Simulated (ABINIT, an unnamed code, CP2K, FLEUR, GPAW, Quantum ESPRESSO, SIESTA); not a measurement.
## Ba (Cmcm, 2 atoms in the cell) computed with different codes at matched settings

Self-consistent single point.

```
CELL_PARAMETERS angstrom
      2.15649    -3.91208     0.00000
      2.15649     3.91208     0.00000
      0.00000     0.00000     7.26927
ATOMIC_POSITIONS crystal
  Ba 0.64960 0.35040 0.75000
  Ba 0.35040 0.64960 0.25000
```

All programs got the same cell, k-point mesh and kind of occupations (in the unnamed code's words: kpoints.mp_grid.grid = 6 6 3; scf.occupations.method = gaussian; scf.occupations.width = 0.272 eV); potentials, basis and cutoffs are each program's usual ones.

| code | model | pressure (GPa) | largest force (eV/Å) | k-points | cutoff |
|---|---|---|---|---|---|
| SIESTA | GGA PBEsol, numerical atomic orbitals DZP, PseudoDojo PBEsol standard norm-conserving potentials (rewritten from UPF to PSML) | 5.91 | 0.103 | 60 | grid 350 Ry |
| unnamed code | PBEsol, PAW files made with PBE | -0.39 | 0.047 | 26 | default |
| ABINIT | PBEsol, norm-conserving pseudopotentials (PseudoDojo nc-sr-04 PBEsol standard) | -0.39 | 0.047 | 26 | 762 eV |
| CP2K | PBEsol, GPW, DZVP-MOLOPT-SR-GTH basis, GTH-PBE potentials (GTH_POTENTIALS) | 0.50 | 0.059 | 56 | grid 500 Ry |
| Quantum ESPRESSO | PBEsol, PseudoDojo standard norm-conserving (PBESOL) pseudopotentials | -0.39 | 0.047 | 26 | 60 Ry |
| FLEUR | PBEsol, all-electron FLAPW (FLEUR), scalar-relativistic valence | – | 0.047 | 26 | Kmax 3.8 1/bohr |
| GPAW | PBEsol, GPAW PAW datasets PBEsol (made by gpaw-setup) | -0.33 | 0.048 | 26 | 550 eV |

A dash marks a value that a program does not give, or that is left out as unsure.

The spread over the programs that give each value: pressure within 6.30 GPa; largest force within 0.056 eV/Å.

The starting cell comes from a database of computed structures (which also holds hypothetical and non-ambient phases and stackings), without a prior relaxation at this level. Its lattice was rescaled by a random factor within 2.5 % of one.

Q: Why do the programs differ, and what cannot be compared?

A: Differences of this kind can come from the potentials, where these differ, and from what each basis and cutoff leave unconverged. The zero of total energies and Fermi levels follows the potentials and each program's conventions, so they are not compared here. SIESTA and CP2K use small atom-centred bases, whose incompleteness enters pressures, forces and empty levels differently from a plane-wave cutoff. SIESTA's automatic DZP basis for Ba holds only s and p functions here, without the 5d functions that barium's bonding needs. FLEUR treats all electrons, but the usual bases taken here (sphere radii, linearisation, local orbitals, empty states) were not tested for convergence, so the values are no reference for the others. The unnamed code's pressure is given at a fixed set of plane waves, as the other plane-wave codes print theirs. The programs reduce the same mesh by symmetry to different extents, which changes the work and not the result. In the pressure, SIESTA (by 6.30) lies more than 1 GPa from the median of the plane-wave programs.

Left out of this page: Elk (not drawn, or without a comparable value).

The unnamed code is an electronic-structure program.

Keys are those of the unnamed code.
